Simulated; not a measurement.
Consider a 32-atom cell of (Ga,In)As started in the zinc blende structure, site fractions Ga 0.875, In 0.125, short-range order -0.05 in the first shell of the mixed sites (0 is random, a negative value favours unlike neighbours), space group Fmm2 at the end, an ordered arrangement that its symmetry holds. Its start:

```
CELL_PARAMETERS angstrom
     -5.81121     5.81118     5.81121
      5.81119    -5.81118     5.81119
      5.81121     5.81118    -5.81121
ATOMIC_POSITIONS crystal
  Ga 0.00159 0.24980 0.75159
  In 0.00296 0.50000 0.49976
  Ga 0.99987 0.75161 0.25160
  Ga 0.25008 0.00155 0.75020
  Ga 0.00020 0.00155 0.00008
  Ga 0.24999 0.24839 0.49825
  Ga 0.25146 0.50000 0.24998
  Ga 0.50160 0.75161 0.74987
  Ga 0.25178 0.75020 0.00178
  Ga 0.49864 0.99845 0.49852
  Ga 0.49576 0.24555 0.24576
  In 0.74976 0.50000 0.75296
  Ga 0.49998 0.50000 0.00146
  Ga 0.75022 0.75445 0.50022
  Ga 0.74852 0.99845 0.24864
  Ga 0.74825 0.24839 0.99999
  As 0.25084 0.50000 0.00084
  As 0.26392 0.76505 0.76417
  As 0.25098 0.00000 0.50098
  As 0.49929 0.24999 0.99922
  As 0.24922 0.24999 0.24929
  As 0.48562 0.50000 0.75077
  As 0.49924 0.75001 0.49930
  As 0.75098 0.00000 0.00098
  As 0.50087 0.00013 0.25087
  As 0.74912 0.23495 0.74887
  As 0.73542 0.50000 0.48542
  As 0.01417 0.76505 0.01392
  As 0.74930 0.75001 0.24924
  As 0.00074 0.99987 0.75074
  As 0.99887 0.23495 0.49912
  As 0.00077 0.50000 0.23562
```

The mixing enthalpy is taken against the end members in the zinc blende type, relaxed in the same cell and mesh.

The numbers are results of PBE (plane waves to 420 eV, PAW), not measurements. Scalar-relativistic, without spin–orbit coupling; PBE gaps are too small against experiment. Its k-point mesh 3×3×3, Fermi–Dirac width 0.01 eV.

```tsv
end member	weight	volume per atom (Å³)	PBE gap (eV)
GaAs	0.875	23.70	0.16
InAs	0.125	29.65	0.00
```

Task: Predict the alloy's volume, bond lengths, mixing enthalpy and gap.

Result: 
* **volume per atom**: 24.39 Å³
* **As–Ga bonds**: 2.495 Å on average, from 2.474 to 2.516 (56)
* **As–In bonds**: 2.638 Å on average, from 2.630 to 2.643 (8)
* **mixing enthalpy per site of the mixed sublattice**: 15 meV
* **departure of the mean lattice parameter from Vegard's line**: under 0.15 %, inside the noise of the relaxations
* **PBE gap over the mesh and listed points off it**: closed or nearly so
